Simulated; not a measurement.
```yaml
crystal:
  lattice:
    - [4.38163, 0.00000, 0.00000]
    - [-2.19081, 3.79460, 0.00000]
    - [0.00000, 0.00000, 28.61837]
  atoms:
    - { symbol: Cd, position: [0.00000, 0.00000, 0.00006] }
    - { symbol: Se, position: [0.00000, 0.00000, 0.09389] }
    - { symbol: Cd, position: [0.66667, 0.33333, 0.12501] }
    - { symbol: Se, position: [0.66667, 0.33333, 0.21878] }
    - { symbol: Cd, position: [0.33333, 0.66667, 0.24999] }
    - { symbol: Se, position: [0.33333, 0.66667, 0.34376] }
    - { symbol: Cd, position: [0.00000, 0.00000, 0.37497] }
    - { symbol: Se, position: [0.00000, 0.00000, 0.46875] }
    - { symbol: Cd, position: [0.66667, 0.33333, 0.49996] }
    - { symbol: Se, position: [0.66667, 0.33333, 0.59373] }
    - { symbol: Cd, position: [0.33333, 0.66667, 0.62494] }
    - { symbol: Se, position: [0.33333, 0.66667, 0.71872] }
    - { symbol: Cd, position: [0.00000, 0.00000, 0.74992] }
    - { symbol: Se, position: [0.00000, 0.00000, 0.84369] }
    - { symbol: Cd, position: [0.66667, 0.33333, 0.87500] }
    - { symbol: Se, position: [0.66667, 0.33333, 0.96883] }
```

Level of theory: PBE (plane waves to 420 eV, PAW). Scalar-relativistic, without spin–orbit coupling; PBE gaps are too small against experiment. Its k-point mesh 9×9×2, Fermi–Dirac width 0.01 eV.

### Question
Which polytype is this, and how does it compare with the cubic form?

### Answer
CdSe 8H (hcccccch), stacking ACBACBAC, hexagonality 25 %, space group P3m1 (a stacking that need not occur in nature); +0.3 meV/atom against 3C, layer spacing over a = 0.8164 (ideal 0.8165).
